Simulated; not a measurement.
Step 2 of the relaxation of B interstitial in BN (P6_3mc), charge +2: positions (Å) and forces (eV/Å). All values below come from PBE, PAW (plane waves to 420 eV). 2×2×2 Γ-centred k-points, spin-polarised from a moment of 1 μB. The relaxation began from the geometry relaxed at the charge before, with small random moves. Other starts of this defect can end lower.

```
129
Lattice="10.2183 0.0000 0.0000 -5.1092 8.8493 0.0000 0.0000 0.0000 8.4490" Properties=species:S:1:pos:R:3:forces:R:3 pbc="T T T"
B      0.0131     1.6332     2.0424   -0.1461   -0.5660   -0.4630
B      1.2836     0.7585     4.3611    0.2117   -0.4701   -1.1057
N     -0.0005     1.5003     0.5154    0.0011   -0.1611    0.4698
N      1.2457     0.7398     2.6533    0.8382    0.5204    0.6203
B     -0.0196     1.4866     6.3635    0.4963    0.0339    0.2860
B      1.3021     0.7575     8.4391   -0.3892   -0.2678    0.3015
N      0.0043     1.4770     4.7967   -0.1797    0.8332   -0.0314
N      1.2848     0.7319     6.8960   -0.0822    0.4197   -0.3945
B     -1.2915     3.7065     2.1006   -0.0146    0.1397    0.0330
B      0.0055     2.9755     4.2305   -0.2508   -0.2573    0.4261
N     -1.2772     3.6921     0.5276   -0.0661    0.0572   -0.0511
N     -0.0012     2.9857     2.6458   -0.0470    0.0295   -0.0365
B     -1.2831     3.6951     6.3404    0.0032    0.0226   -0.0710
B     -0.0046     2.9723     8.4297    0.0763    0.2051    0.0179
N     -1.2848     3.6938     4.7540    0.2830    0.0002   -0.0488
N     -0.0010     2.9631     6.8706   -0.0902   -0.1296   -0.1199
B     -2.5457     5.8901     2.1045   -0.0429   -0.0726    0.0454
B     -1.2805     5.1730     4.2216    0.0123   -0.0979    0.1126
N     -2.5538     5.8989     0.5294    0.0470    0.0156   -0.0113
N     -1.2817     5.1672     2.6387    0.0324   -0.0475   -0.0440
B     -2.5528     5.8975     6.3366   -0.0423   -0.0491   -0.0137
B     -1.2760     5.1680     8.4417   -0.0209   -0.0648   -0.0123
N     -2.5550     5.9024     4.7554   -0.0241    0.0898   -0.1151
N     -1.2804     5.1659     6.8648    0.0840    0.0140   -0.0278
B     -3.7279     8.0359     2.0120    0.6424   -0.0125    0.1412
B     -2.5536     7.3809     4.2393    0.3385   -0.2346    0.1076
N     -3.8121     8.1051     0.5210   -0.3745    0.0162   -0.2725
N     -2.5410     7.3654     2.6495   -0.0504    0.2547   -0.3839
B     -3.8111     8.1101     6.3808   -0.2651   -0.1436   -0.2456
B     -2.5361     7.3626     8.4324    0.1691   -0.0647    0.0736
N     -3.8032     8.1108     4.7928   -0.5536   -0.0291    0.2227
N     -2.5488     7.3696     6.8741    0.1277    0.0178   -0.0002
B      2.6130     1.5310     2.0592    0.0842   -0.7885    0.6678
B      3.8313     0.7405     4.2299    0.1660   -0.1168   -0.0458
N      2.5590     1.4808     0.5347    0.2257    0.2246   -0.4184
N      3.8360     0.7361     2.6413   -0.3941    0.2906   -0.1918
B      2.5741     1.4886     6.3623   -0.1339   -0.2154   -0.2169
B      3.8433     0.7332     8.4452    0.0771    0.0627   -0.0125
N      2.5664     1.4791     4.7640   -0.1055    0.2406    0.4514
N      3.8399     0.7370     6.8724   -0.0819    0.0420   -0.0035
B      1.2798     3.7083     2.0983    0.2097   -0.0291    0.0572
B      2.5568     2.9529     4.2241   -0.0194   -0.0760    0.1166
N      1.2761     3.6910     0.5286   -0.0322    0.0913   -0.1355
N      2.5469     2.9388     2.6391    0.1731    0.5148   -0.1382
B      1.2736     3.6938     6.3354    0.1003   -0.0592   -0.0193
B      2.5552     2.9689     8.4419    0.0240   -0.1549   -0.0462
N      1.2780     3.6873     4.7495   -0.0469    0.0744    0.0053
N      2.5547     2.9528     6.8661   -0.0264    0.1159    0.1211
B     -0.0046     5.8992     2.0991    0.0106    0.0457    0.0717
B      1.2727     5.1608     4.2200    0.0148    0.0587    0.0719
N     -0.0032     5.8998     0.5245    0.0283    0.0272   -0.0245
N      1.2778     5.1590     2.6341   -0.0523    0.1404    0.0372
B      0.0010     5.9043     6.3298   -0.0940   -0.0968    0.0225
B      1.2677     5.1643     8.4399    0.0687    0.0123   -0.0321
N     -0.0019     5.9050     4.7463    0.0261   -0.1307   -0.0054
N      1.2738     5.1629     6.8605    0.0148   -0.0120    0.0490
B     -1.2529     8.1217     2.1001   -0.2673   -0.2052    0.1050
B     -0.0064     7.3720     4.2225    0.0821    0.1474   -0.0599
N     -1.2727     8.1116     0.5283   -0.0174    0.0221   -0.0741
N     -0.0033     7.3768     2.6325    0.0724   -0.0783    0.0860
B     -1.2733     8.1125     6.3367    0.0752    0.0128   -0.0240
B     -0.0011     7.3711     8.4423    0.0157   -0.0181   -0.1110
N     -1.2752     8.1167     4.7518   -0.0531   -0.0798    0.0262
N      0.0039     7.3742     6.8594   -0.1456    0.0531    0.0881
B      5.1159     1.4769     2.1130   -0.1845    0.1691   -0.1374
B      6.3838     0.7372     4.2300    0.0031    0.1080   -0.0204
N      5.1112     1.4766     0.5325   -0.0326   -0.0518   -0.0976
N      6.3879     0.7472     2.6403    0.1552   -0.4290   -0.1156
B      5.1132     1.4755     6.3387   -0.0411    0.0656   -0.0570
B      6.3756     0.7352     8.4402    0.0091   -0.0030   -0.0067
N      5.1088     1.4727     4.7519    0.0316    0.0911    0.0785
N      6.3860     0.7391     6.8678   -0.0711   -0.1159    0.0450
B      3.8465     3.6983     2.1025   -0.2299   -0.5574    0.0186
B      5.1118     2.9488     4.2228   -0.0573    0.0318    0.0837
N      3.8309     3.6902     0.5259    0.0158   -0.0581    0.0319
N      5.1119     2.9481     2.6409   -0.0285    0.0979   -0.0627
B      3.8329     3.6859     6.3325    0.0001    0.0058    0.0843
B      5.1102     2.9512     8.4377    0.0077   -0.0146    0.1682
N      3.8300     3.6874     4.7531    0.0429    0.0071   -0.1191
N      5.1088     2.9522     6.8670   -0.0029   -0.0668   -0.1288
B      2.5407     5.8791     2.0939    0.0327   -0.0339    0.0953
B      3.8205     5.1570     4.2361    0.2427    0.1167   -0.1297
N      2.5498     5.8999     0.5234   -0.0529   -0.1047   -0.0187
N      3.8327     5.1585     2.6318   -0.0362    0.2693    0.3241
B      2.5501     5.8931     6.3342   -0.0524    0.0362    0.0133
B      3.8185     5.1506     8.4381    0.1552    0.1175   -0.0397
N      2.5493     5.8936     4.7530   -0.0840    0.1964   -0.1854
N      3.8261     5.1588     6.8637    0.0300    0.0031    0.0700
B      1.2515     8.1056     2.0906    0.0420    0.2605    0.2584
B      2.5186     7.3726     4.2285    0.7670   -0.2132    0.3925
N      1.2756     8.1082     0.5233   -0.1184    0.0658   -0.0087
N      2.5317     7.3598     2.6457   -0.2217   -0.0958   -0.2491
B      1.2718     8.1109     6.3340    0.0956    0.0695   -0.0317
B      2.5324     7.3634     8.4285   -0.1237   -0.0970   -0.1760
N      1.2792     8.1142     4.7427   -0.3479   -0.0339    0.2138
N      2.5475     7.3702     6.8640   -0.0323   -0.0402    0.0323
B      7.6048     1.5024     2.0708    0.1999    0.1714    0.4758
B      8.9362     0.7518     4.3282   -0.1486   -0.2975   -0.5249
N      7.6582     1.4768     0.5336   -0.1061    0.0858   -0.1713
N      8.9441     0.7430     2.6843   -0.1924    0.0396    0.0771
B      7.6519     1.4804     6.3507   -0.0212    0.0711    0.0014
B      8.9215     0.7556     8.4618    0.2125   -0.1522   -0.6420
N      7.6543     1.4764     4.7758    0.0286    0.2934   -0.0858
N      8.9338     0.7492     6.8708   -0.0268   -0.4178    0.5585
B      6.3893     3.6724     2.1043   -0.1972    0.3265    0.0870
B      7.6603     2.9648     4.2389   -0.0309   -0.2841   -0.1859
N      6.3879     3.6855     0.5327    0.0226    0.0322   -0.1744
N      7.6631     2.9557     2.6344    0.1301   -0.3696    0.2013
B      6.3828     3.6878     6.3355    0.0230    0.0586    0.0865
B      7.6634     2.9624     8.4420   -0.0674   -0.0244   -0.0116
N      6.3824     3.6943     4.7552    0.0589   -0.1046   -0.0615
N      7.6612     2.9519     6.8692   -0.0158    0.0945    0.0301
B      5.1121     5.8140     2.0856   -0.0253    0.3957   -0.2953
B      6.3905     5.1619     4.2234   -0.0409    0.0906    0.3364
N      5.1107     5.8812     0.5253   -0.1193    0.2733    0.1651
N      6.3833     5.1664     2.6502    0.0639   -0.1251   -0.3684
B      5.1060     5.8917     6.3598    0.0947   -0.1148   -0.2083
B      6.3980     5.1565     8.4405   -0.1021   -0.0802    0.0287
N      5.1139     5.9050     4.7665   -0.2691   -0.6783    0.2252
N      6.3877     5.1622     6.8690   -0.0216   -0.0090    0.0037
B      3.6932     8.0278     2.0215    0.3950    0.3343   -0.0812
B      5.1044     7.3507     4.3384    0.3330    0.6525   -0.5536
N      3.8090     8.1018     0.5170    0.0998    0.1345    0.2279
N      5.1155     7.3897     2.6508   -0.3392   -1.7221    0.4838
B      3.8244     8.0943     6.3486   -0.1614    0.4325    0.4386
B      5.0962     7.3626     8.4474    0.2966   -0.1905   -0.1666
N      3.8265     8.1038     4.7930   -0.4779   -0.1476   -0.3430
N      5.0995     7.3705     6.8764    0.3132    0.0715    0.3608
B      0.0027    -0.0299     2.8388   -0.5449    1.2472   -0.0676
```

The cell's energy here lies 0.42 eV above the relaxed end, reached after 6 steps.
